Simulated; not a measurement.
Take CaS in the rock salt structure (space group Fm-3m, No. 225) as the base.

```yaml
crystal:
  lattice:
    - [0.00000, 2.85601, 2.85601]
    - [2.85601, 0.00000, 2.85601]
    - [2.85601, 2.85601, 0.00000]
  atoms:
    - { symbol: Ca, position: [0.00000, 0.00000, 0.00000] }
    - { symbol: S, position: [0.50000, 0.50000, 0.50000] }
```

Cartesian axes are those of the cell as printed.

The values are results of plane-wave PAW DFT at the PBE level (unnamed code 420 eV), scalar-relativistic without spin-orbit coupling, not measurements.

Before the change:

The band gap comes out as 2.38 eV and the electron mass is 1.4 mₑ along k, 0.31 mₑ across (at X).

One thing is altered: biaxial strain +2.00 %, plane normal [001], relaxed out of plane (Cartesian); in-plane vectors clamped, the third vector and the atoms free.

Question: How does this affect the out-of-plane strain, in-plane stress, band gap and electron mass?

Answer: The out-of-plane strain amounts to -0.75 %; the mean in-plane stress (compression positive) is -2.4 GPa; the band gap goes up by 0.05 eV (2.38 eV → 2.43 eV); the electron mass becomes 1.4 mₑ along k, 0.33 mₑ across (at X) (base: 1.4 mₑ along k, 0.31 mₑ across (at X)).

Effective masses come from finite differences of ±0.01 Å⁻¹. Along k means along the line from Γ to the band edge. No phonon test of stability was made.
